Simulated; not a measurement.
Take Cu in the fcc (Cu type) structure (space group Fm-3m, No. 225; a = 3.577 Å) as the base.

The other end (x = 1) is Ag in the fcc (Cu type) structure (space group Fm-3m, No. 225): 17.30 Å³/atom, gap zero.

All numbers come from r2SCAN (PAW, no spin-orbit coupling).

For the base:

Volume per atom: 11.44 Å³

Perturbation: Ag replaces 33.3 % of the Cu, ordered in a cell of 3 atoms (starting symmetry I4/mmm) and fully relaxed.

Tabulated Pauling electronegativity and covalent radius: Cu 1.90, 1.32 Å; Ag 1.93, 1.45 Å.

Starting cell:

```yaml
crystal:
  lattice:
    - [0.00000, -1.88481, -1.88481]
    - [0.00000, -1.88481, 1.88481]
    - [-5.65443, 1.88481, 0.00000]
  atoms:
    - { symbol: Ag, position: [0.00000, 0.00000, 0.00000] }
    - { symbol: Cu, position: [0.33333, 0.33333, 0.66667] }
    - { symbol: Cu, position: [0.66667, 0.66667, 0.33333] }
```

Q: How does this affect the volume per atom?

A: The volume per atom increases by 2.00 Å³ (11.44 Å³ → 13.44 Å³).

These are small ordered cells, not random alloys; other orderings at the same x differ. Whether these cells are dynamically stable was not tested. The final runs are not spin-polarised.
